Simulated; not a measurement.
Base system: MgSe in the rock salt structure (space group Fm-3m, No. 225).

```cif
data_MgSe
_chemical_formula_sum 'Se1 Mg1'
_space_group_name_H-M_alt 'P 1'
_space_group_IT_number 1
_cell_length_a 3.85357
_cell_length_b 3.85357
_cell_length_c 3.85357
_cell_angle_alpha 60.000
_cell_angle_beta 60.000
_cell_angle_gamma 60.000
loop_
_space_group_symop_operation_xyz
  'x, y, z'
loop_
_atom_site_label
_atom_site_type_symbol
_atom_site_fract_x
_atom_site_fract_y
_atom_site_fract_z
_atom_site_occupancy
Se1 Se 0.00000 0.00000 0.00000 1
Mg1 Mg 0.50000 0.50000 0.50000 1
```

The other end (x = 1) is MgMo in the rock salt structure (space group Fm-3m, No. 225; a hypothetical phase, not in the database extracts checked): 17.95 Å³/atom, gap zero; this end may not be an ambient phase.

Computed with PBEsol, spin-orbit coupling left out.

Mo replaces a fraction x of Se; each row is one arrangement (x, atoms in the cell, starting space group or random), fully relaxed.

One change was made to it. Results:

```csv
quantity,base,after
mixing energy (to 0.01 eV only: unlike meshes or grids) (against an end that may be hypothetical),–,-0.27 eV/atom
shortest interatomic distance,2.725 Å,2.567 Å
band gap,1.78 eV,zero
```

Name the change that was made.
A. x(Mo) = 0.667, 6 atoms, I4/mmm
B. x(Mo) = 0.5, 8 atoms, Pmmn
C. x(Mo) = 0.75, 8 atoms, I4/mmm

B, x(Mo) = 0.5, 8 atoms, Pmmn. For comparison, the mixing energy in the other runs: x(Mo) = 0.75, 8 atoms, I4/mmm gives +0.48 eV/atom; x(Mo) = 0.667, 6 atoms, I4/mmm gives -0.60 eV/atom.

Other magnetic orders, which the real material may have, were not ruled out. Each cell is one ordered arrangement of few atoms, which overstates ordering effects compared with a random alloy. Stability against distortions was not tested. Starting moments died away, wholly or in part, for x(Mo) = 0.75, 8 atoms, I4/mmm; another magnetic solution may exist. Spin-polarised in the final run: Mg4Mo3Se; the other runs are not. MgMo has a high density of states at the Fermi level and may be magnetic at this level. Under x(Mo) = 0.5, 8 atoms, Pmmn and x(Mo) = 0.667, 6 atoms, I4/mmm the cell changed shape so far that it is another structure.
